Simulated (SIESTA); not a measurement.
Input and output of a self-consistent single point for CdTe (R3m, 2 atoms in the cell) (SIESTA).

Computed with GGA PBE, numerical atomic orbitals DZP, PseudoDojo PBE standard norm-conserving potentials (rewritten from UPF to PSML) in SIESTA.

The change in words: lattice scaled by 0.98; kgrid.MonkhorstPack: 7 7 7 → 15 15 15. Reference geometry:
```
CELL_PARAMETERS angstrom
      0.00000     3.24972     3.24972
      3.24972     0.00000     3.24972
      3.24972     3.24972     0.00000
ATOMIC_POSITIONS crystal
  Cd 0.00444 0.00444 0.00444
  Te 0.25000 0.25000 0.25000
```

Reference input (self-consistent single point, DFT, GGA PBE, numerical atomic orbitals DZP, PseudoDojo PBE standard norm-conserving potentials (rewritten from UPF to PSML)): XC.functional = GGA; XC.authors = PBE; potentials = PseudoDojo PBE standard; PAO.BasisSize = DZP; PAO.EnergyShift = 0.005 Ry; MeshCutoff = 350 Ry; kgrid.MonkhorstPack = 7 7 7; OccupationFunction = FD; ElectronicTemperature = 0.05 eV; MaxSCFIterations = 150; SCF.Mixer.Method = Broyden; SCF.Mixer.Weight = 0.25. This run's input differs from it in these lines:

```diff
@@ -10,7 +10,7 @@
 %endblock ChemicalSpeciesLabel
-LatticeConstant              4.595798 Ang
+LatticeConstant              4.503883 Ang
 %block LatticeVectors
-     0.000000000    0.707106796    0.707106796
-     0.707106796    0.000000000    0.707106796
-     0.707106796    0.707106796    0.000000000
+     0.000000000    0.707106734    0.707106734
+     0.707106734    0.000000000    0.707106734
+     0.707106734    0.707106734    0.000000000
 %endblock LatticeVectors
@@ -18,4 +18,4 @@
 %block AtomicCoordinatesAndAtomicSpecies
-     0.054557362    0.054557362    0.054557362  1
-     3.070540391    3.070540391    3.070540391  2
+     0.053466221    0.053466221    0.053466221  1
+     3.009129961    3.009129961    3.009129961  2
 %endblock AtomicCoordinatesAndAtomicSpecies
@@ -28,5 +28,5 @@
 %block kgrid.MonkhorstPack
-    7   0   0  0.0
-    0   7   0  0.0
-    0   0   7  0.0
+   15   0   0  0.0
+    0  15   0  0.0
+    0   0  15  0.0
 %endblock kgrid.MonkhorstPack
```

Output (repeated stretches shortened):

```
        iscf     Eharris(eV)        E_KS(eV)     FreeEng(eV)     dDmax    Ef(eV) dHmax(eV)
   scf:    1    -7612.149966    -7619.906665    -7619.906665  1.586149 -2.945843 10.083739
   scf:    2    -7622.589316    -7621.459321    -7621.459321  0.232856 -3.125153  3.839898
   scf:    3    -7621.820252    -7621.703233    -7621.703233  0.133697 -3.250707  0.549018
   scf:    4    -7621.699076    -7621.703010    -7621.703010  0.023706 -3.358939  0.443637
   scf:    5    -7621.707747    -7621.705792    -7621.705792  0.011468 -3.349934  0.144995
   [... 5 lines left out ...]
   scf:   11    -7621.706130    -7621.706130    -7621.706130  0.000024 -3.345062  0.000266
   scf:   12    -7621.706130    -7621.706130    -7621.706130  0.000017 -3.345065  0.000215
   scf:   13    -7621.706130    -7621.706130    -7621.706130  0.000013 -3.345069  0.000175
   scf:   14    -7621.706130    -7621.706130    -7621.706130  0.000009 -3.345076  0.000138
SCF Convergence by DM+H criterion
max |DM_out - DM_in|         :     0.0000090451
max |H_out - H_in|      (eV) :     0.0001376306
SCF cycle converged after 14 iterations

Using DM_out to compute the final energy and forces

siesta: E_KS(eV) =            -7621.7061

siesta: E_KS - E_eggbox =     -7621.7061

siesta: Atomic forces (eV/Ang):
     1   -0.198839   -0.198839   -0.198839
     2    0.199836    0.199836    0.199836
   Tot    0.000997    0.000997    0.000997
   Max    0.199836
   Res    0.199338    sqrt( Sum f_i^2 / 3N )
   Max    0.199836    constrained

Stress tensor Voigt[x,y,z,yz,xz,xy] (kbar):      -51.76      -51.76      -51.76       -7.65       -7.65       -7.65
(Free)E + p*V (eV/cell)    -7619.6191
Target enthalpy (eV/cell)    -7621.7061

siesta: Program's energy decomposition (eV):
siesta: FreeEng =     -7621.706130

   [... lines left out ...]
siesta: Cell volume =         64.602037 Ang**3
siesta:          51.75987286         44.02756805  kBar
   [... lines left out ...]
               5dxz    5dx2-y2
   2 16.141   1.612   0.120   1.202   1.202   1.202   0.187   0.187   0.187
              2.001   2.001   2.002   2.001   2.002   0.059   0.059   0.029

              0.059   0.029

mulliken: Qtot =       36.000

Mulliken Atomic Populations:
Atom #   charge [q] valence [e]  Species
     1     0.140975   19.859025  Cd
     2    -0.140975   16.140975  Te
 Total    -0.000000
```

The run converged in 14 iterations. Against the reference run the free energy goes up by 42.7 meV/atom, the pressure goes from 1.89 to 5.18 GPa, the largest force goes from 0.284 to 0.346 eV/Å and the gap on the mesh goes from 0.979 to 1.239 eV.

The starting cell has typed, rounded lattice constants, without a prior relaxation at this level. Its lattice was rescaled by up to half a per cent. One atom was moved a little off its site on purpose. For this run, on top of that: lattice scaled by 0.98. Spin-orbit coupling is off. Values carry the incompleteness of an atom-centred basis. With a pressure of about 5 GPa the cell is away from its equilibrium volume at this level.

Cost on one core of a shared machine: roughly 2 min.
